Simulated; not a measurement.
# A computed series for PtSe2: thickness series

Start from PtSe2 in the CdI2 type structure (space group P-3m1, No. 164; layered).

PtSe2 is taken in the trigonal space group P-3m1 (No. 164), the CdI2 type structure, Pearson symbol hP3. Conventional cell, relaxed with PBEsol-D3(BJ), which binds the layers too tightly and leaves c well short of the measured one: a = b = 3.7391 Å, c = 4.6295 Å, α = β = 90.00°, γ = 120.00°. Pt on 1a sees 6 Se at 2.500 Å (octahedral). Se on 2d is coordinated by 3 Pt at 2.500 Å (trigonal pyramidal). (Neighbours: up to the widest gap in distance over summed covalent radii, below 1.35, at either atom; cation-cation and far metal-metal contacts left out.)

Free-standing slabs (3 atom(s) a layer) normal to the stacking axis with 15 Å of vacuum; in-plane cell relaxed.

Levels (PAW): PBEsol-D3(BJ) (420 eV, no spin-orbit coupling); r2SCAN (500 eV, no SOC); HSE06 (420 eV, no spin-orbit coupling).

Band gaps by level, all at the geometries relaxed with PBEsol-D3(BJ):

| case | PBEsol-D3(BJ) | r2SCAN | HSE06 |
|---|---|---|---|
| base | zero | zero | – |
| 1 layer | 1.36 eV | 1.62 eV | 1.96 eV |
| 2 layers | 0.15 eV | 0.31 eV | 0.56 eV |
| 3 layers | zero | zero | – |

Single points use the geometry relaxed with PBEsol-D3(BJ). HSE06 was sampled on its mesh, a few special points and the semilocal edge points, so its gap is an upper bound. With Pt present, leaving out spin-orbit coupling can change the band edges. Whether these cells are dynamically stable was not tested. All final runs are without spin polarisation. Bulk PtSe2 is a semimetal in experiment too. The gaps at two and three layers depend strongly on the spacing between layers, and the too short spacing of these geometries tends to narrow or close them at every level.
